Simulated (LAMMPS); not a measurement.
Simulation of Cu (fcc), a cell 114 Å long along the (001) normal (6076 atoms) with 54 % of it melted and the whole then held at 950 K and zero normal pressure.

Computed with classical MD, pair style eam/alloy, file Cu_zhou.eam.alloy (LAMMPS).

| Property | Result |
|---|---|
| interface speed (growth positive) | 94 ± 3 m/s |
| direction | the crystal grows |
| cost | around 29 core-minutes (rough) |

Potential: file Cu_zhou.eam.alloy of the LAMMPS distribution; its header cites Zhou et al, Acta Mater, 49, 4005 (2001).

The ± values are statistical; the model's systematic error is not in them.
